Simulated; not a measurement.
Consider MgO in the rock salt structure (space group Fm-3m, No. 225; a = 4.254 Å). Axes: x, y, z lie along the cube axes.

All numbers come from an electronic-structure code, PBE, PAW, cutoff 420 eV, spin-orbit coupling left out.

For the base:

* **Band gap**: 4.46 eV

One thing is altered: a pure shear with ε_xy = ε_yx = 0.0029; the atoms relax in the strained cell.

Task: What does the calculation give for the band gap, stress and energy relative to the base after the change?

Result: The band gap shrinks by 0.02 eV to 4.44 eV; the stress (xx, yy, zz, yz, xz, xy; compression positive) comes out as (0.01, 0.01, 0.00, 0.00, 0.00, -0.82) GPa; the energy hardly moves.

Semilocal Kohn–Sham gaps tend to fall short of experiment. Stability against distortions was not tested.
